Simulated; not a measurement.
Pd, response to strain

Base system: Pd in the fcc (Cu type) structure (space group Fm-3m, No. 225; relaxed with 0.1 eV smearing).

```yaml
crystal:
  lattice:
    - [0.00000, 1.97275, 1.97275]
    - [1.97275, 0.00000, 1.97275]
    - [1.97275, 1.97275, 0.00000]
  atoms:
    - { symbol: Pd, position: [0.00000, 0.00000, 0.00000] }
```

Cartesian axes are those of the cell as printed.

Strains are applied to the cell and any free atomic positions relax; under biaxial strain the out-of-plane vector relaxes too.

Calculations: PBE (PAW, spin-orbit coupling left out).

Candidates:
(a) biaxial strain +3.51 %, plane normal [110], relaxed out of plane
(b) biaxial strain +3.65 %, plane normal [110], relaxed out of plane
(c) uniaxial strain ε_xx = −2.78 %
(d) biaxial strain −3.05 %, plane normal [001], relaxed out of plane

Notes on the quantities. energy relative to the base: free energy F.

Order them by energy relative to the base, lowest first.

(c) uniaxial strain ε_xx = −2.78 % (+7.9 meV/atom), (d) biaxial strain −3.05 %, plane normal [001], relaxed out of plane (+14 meV/atom), (a) biaxial strain +3.51 %, plane normal [110], relaxed out of plane (+29 meV/atom), (b) biaxial strain +3.65 %, plane normal [110], relaxed out of plane (+31 meV/atom)

A biaxial case was relaxed in a doubled cell and then solved in the primitive one. No phonon test of stability was made. All final runs are without spin polarisation. Pd lies near a magnetic instability that expansion can trigger; it was not tested.
